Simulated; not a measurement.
A computed series for Mg2Si: response to strain

Start from Mg2Si (space group Fm-3m, No. 225).

```yaml
crystal:
  lattice:
    - [0.00000, 3.18221, 3.18221]
    - [3.18221, 0.00000, 3.18221]
    - [3.18221, 3.18221, 0.00000]
  atoms:
    - { symbol: Si, position: [0.00000, 0.00000, 0.00000] }
    - { symbol: Mg, position: [0.25000, 0.25000, 0.25000] }
    - { symbol: Mg, position: [0.75000, 0.75000, 0.75000] }
```

Cartesian axes are those of the cell as printed.

Strains are applied to the cell and any free atomic positions relax; under biaxial strain the out-of-plane vector relaxes too.

All numbers come from plane-wave PAW DFT at the PBE level (unnamed code 420 eV), spin-orbit coupling left out, earlier PAW set.

Candidates:
(a) biaxial strain +2.41 %, plane normal [001], relaxed out of plane
(b) uniaxial strain ε_xx = +2.38 %
(c) tensor shear ε_xy = +0.32 %

Notes on the quantities. energy relative to the base: free energy F.

Question: Order them by energy relative to the base, lowest first.

Answer: (c) tensor shear ε_xy = +0.32 % (+0.1 meV/atom), (b) uniaxial strain ε_xx = +2.38 % (+4.3 meV/atom), (a) biaxial strain +2.41 %, plane normal [001], relaxed out of plane (+9.6 meV/atom)

Whether these cells are dynamically stable was not tested. The final runs are not spin-polarised.
